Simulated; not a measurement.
Surface energy of the (100) surface of zinc-blende GaSb in its 1x1 cell (cut with top plane Ga, bottom plane Sb), relaxed from an ideal cut (the real face may reconstruct), with unlike faces, outermost plane spacing 1.55 Å in the ideal cut, from a spin-polarised start, worked from total energies, which count from the potentials' own zero.

The numbers are results of PBE (plane waves to 420 eV, PAW), not measurements.

Model: 8-atom slab, Ga4Sb4, 10.9 Å thick at the start, 6x6x1 mesh, Fermi-Dirac 0.025 eV, dipole correction, all atoms relaxed; symmetry of the start imposed; spin-polarised from one start with parallel moments (other orders not tried), no spin-orbit, no U. The slab shows no gap over 0.04 eV on its mesh. The starting moment vanished.

| quantity | value |
|---|---|
| slab, Ga4Sb4 | -41068.8154 eV |
| bulk cell, GaSb, on the slab's in-plane mesh | -10267.8278 eV |
| area of one face | 19.298 Å² |

### Question
What surface energy follows, as the mean over the slab's two faces?

### Answer
the slab holds N = 4 bulk cells, so E(slab) − N·E(bulk) = 2.496 eV. Divided by 2A = 38.60 Å² this is 64.7 meV/Å², and with 1 eV/Å² = 16.02 J/m², γ = 1.04 J/m².
